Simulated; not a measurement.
The parent structure is BN in the zinc blende structure (space group F-43m, No. 216; a = 3.606 Å). Axes: x, y, z lie along the cube axes.

The values are results of an electronic-structure code, PBEsol, PAW, cutoff 420 eV, without spin-orbit coupling, not measurements.

Base values:

The valley order is X along ⟨100⟩ 4.30 eV and the valence-band top at Γ is 0.00, 0.00, 0.00 eV.

One thing is altered: biaxial strain +0.50 %, plane normal [001], relaxed out of plane (Cartesian); in-plane vectors clamped, the third vector and the atoms free.

Problem. What happens to the valley order?

Solution. The valley order (the lowest conduction-band minima on the path, energy above the VBM, named in the base's zone) goes from X along ⟨100⟩ 4.30 eV to X along [001] 4.16 eV; X along [100] 4.28 eV.

Problem. Predict the new valence-band top at Γ.

Solution. The valence-band top at Γ (three highest levels, from the VBM) goes from 0.00, 0.00, 0.00 eV to 0.00, -0.07, -0.07 eV.

Problem. Predict the new in-plane stress.

Solution. The mean in-plane stress (compression positive) is -4.4 GPa.

Problem. How does this affect the out-of-plane strain?

Solution. The out-of-plane strain is -0.23 %.

The levels and masses belong to the bands next to the band gap. No phonon test of stability was made.
